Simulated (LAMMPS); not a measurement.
MD of Al (fcc) at zero pressure, 4000 atoms, as a liquid; each row is its own run.

Method: classical MD, pair style eam/fs, file AlFe_mm.eam.fs; code LAMMPS.

```
T (K)  volume (Å³/atom)
-----  ----------------
510              17.847
750              18.441
840              18.732
930              19.100
1030             19.686
1170             20.549
1210             20.661
1310             21.475
1490             22.829
```

### Question
Fit a straight line, y = a + b x, to these rows (x is the first column, y the second) and predict the run at x = 650.

### Answer
Least squares gives a = 14.637 and b = 0.005151. At x = 650 the fit predicts 17.984 Å³/atom. The run itself gave 18.162 ± 0.003 Å³/atom, so the fit is 0.98 % low.

Caution: the potential EAM-type AlFe_mm.eam.fs is made for dilute Fe in Al.

Caution (rows 510; 650; 750; 840): this liquid lies under the melting point of about 930 K that EAM-type AlFe_mm.eam.fs gives, so it is undercooled.
